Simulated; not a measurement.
Consider SiC in the zinc blende structure (space group F-43m, No. 216; a = 4.380 Å). Axes: x, y, z lie along the cube axes.

Calculations: PBE (PAW; 420 eV plane waves; no SOC).

For the base:

Band gap: 1.37 eV

It is then changed as follows: uniaxial strain ε_zz = −2.00 %, all other strain components held at zero; the atoms relax in the strained cell.

### Question
What does the calculation give for the stress and band gap after the change?

### Answer
The stress (xx, yy, zz, yz, xz, xy; compression positive) comes out as (2.78, 2.78, 7.75, 0.00, 0.00, 0.00) GPa; the band gap shrinks by 0.227 eV (1.37 eV → 1.15 eV).

No phonon test of stability was made.
